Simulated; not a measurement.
Tunnelling through a barrier is set by its complex band structure: the current falls as exp(−2κd) with the smallest κ.

Input:

```xyz
8
Lattice="3.7696 0.0000 0.0000 0.0000 15.9594 0.0000 1.8848 0.0000 3.2645" Properties=species:S:1:pos:R:3 pbc="T T T"
Ga     1.8848    13.1917     1.0882
Ga     3.7696     2.7678     2.1764
Ga     3.7696     5.2120     2.1764
Ga     1.8848    10.7475     1.0882
Se     1.8848     6.3900     1.0882
Se     3.7696     9.5694     2.1764
Se     3.7696    14.3698     2.1764
Se     1.8848     1.5897     1.0882
```

Space group of this cell: P6_3/mmc. The cell was relaxed by PBE-D3(BJ).

Transport runs along the normal of the first two printed cell vectors, the (100) plane of the conventional cell.

The gap is the functional's own. No spin-orbit coupling. Mid-gap values are interpolated on the energy grid.

Problem. State the band gap and the smallest decay constant κ at mid-gap according to r2SCAN.

Solution. Gap 1.36 eV on a 10×2×10 mesh; κ = 0.130 1/Å, at the zone centre.
